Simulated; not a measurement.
Converging the k-point mesh at a smearing width of 0.3 eV: TiAl (P4mm, 2 atoms in the cell)

```
TiAl
1.0
    2.84415     0.00000     0.00000
    0.00000     2.84415     0.00000
    0.00000     0.00000     4.09035
Ti Al
1 1
Direct
  0.00000   0.00000   0.01222
  0.50000   0.50000   0.50000
```

Method: PBE (plane waves, PAW).

Base settings: basis.ecutwfc = 420 eV; kpoints.mp_grid.grid = 12 12 8; hamiltonian.xc = pbe; hamiltonian.pseudopotentials = {kind: paw} (the program's default PAW files); scf.occupations.method = gaussian; scf.occupations.width = 0.1 eV.

In this ladder: scf.occupations.width = 0.3 eV.

Only quantities that move along the ladder and can be compared are tabulated.

The count of work is k-points × plane waves × bands × iterations; it is no time. 

The starting cell has typed, rounded lattice constants, without a prior relaxation at this level. Its lattice was rescaled by up to half a per cent. One atom was moved a little off its site on purpose. Spin polarisation is off. The program's pressure includes its estimate of the finite-basis (Pulay) stress.

| kpoints.mp_grid.grid | free energy less the last step's (meV/atom) | pressure (GPa) | largest difference of a force vector from the last step's (eV/Å) | count of work / last |
|---|---|---|---|---|
| 4 4 3 | 44.66 | -1.84 | 0.000 | 0.011 |
| 5 5 4 | 21.84 | -1.42 | 0.009 | 0.017 |
| 6 6 4 | -1.41 | -1.61 | 0.002 | 0.029 |
| 7 7 5 | -2.74 | -1.79 | 0.003 | 0.029 |
| 9 9 6 | 1.09 | -1.80 | 0.002 | 0.057 |
| 10 10 7 | -0.30 | -1.80 | 0.003 | 0.080 |
| 13 13 9 | 0.20 | -1.81 | 0.000 | 0.13 |
| 15 15 11 | -0.19 | -1.81 | 0.001 | 0.21 |
| 19 19 13 | -0.02 | -1.81 | 0.000 | 0.37 |
| 22 22 16 | 0.01 | -1.81 | 0.000 | 0.67 |
| 27 27 19 | 0.00 | -1.81 | 0.000 | 1.0 |

Coarsest kpoints.mp_grid.grid that holds the pressure within 0.1 GPa of the last step, with all finer ones: 7 7 5, at 0.029 of the last step's count of work; the step before is off by 0.20 GPa.

Coarsest kpoints.mp_grid.grid that holds the free energy within 5 meV/atom of the last step, with all finer ones: 6 6 4, at 0.029 of the last step's count of work; the step before is off by 22 meV/atom.

Coarsest kpoints.mp_grid.grid that holds the forces within 0.005 eV/Å of the last step, with all finer ones: 6 6 4, at 0.029 of the last step's count of work; the step before is off by 0.009 eV/Å.

Keys are those of the program.
